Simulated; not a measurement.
# CdS (wurtzite type) under epitaxial strain on (11-20)

In-plane vectors held, the normal and the atoms relaxed at PBE; strains carry about 0.1 % of mesh error. Materials are held in the type named, stable or not.

Values marked by level come from PBE (plane waves to 420 eV, PAW); r2SCAN (plane waves to 500 eV, PAW); HSE06 (plane waves to 420 eV, PAW). Geometries and values that name no level are of the first. Scalar-relativistic, without spin–orbit coupling; PBE gaps are too small against experiment. HSE06 ran on meshes of its own (3×3×5); its edges and gaps are taken over the mesh and over extra points off it, mostly where PBE has its edges.

```csv
in-plane lattice of,strain a1 (%),strain a2 (%),strain along the normal (%),PBE gap (eV),HSE06 gap (eV),HSE06+SOC gap (eV)
ZnS,-8.37,-7.66,+9.95,1.11,2.11,–
ZnSe,-3.55,-2.67,+3.56,1.10,2.12,–
GaAs,-3.51,-2.27,+3.31,1.10,2.11,–
InP,+0.24,+1.06,-0.63,1.06,2.07,–
CdSe,+4.44,+4.77,-4.11,0.72,1.70,–
```
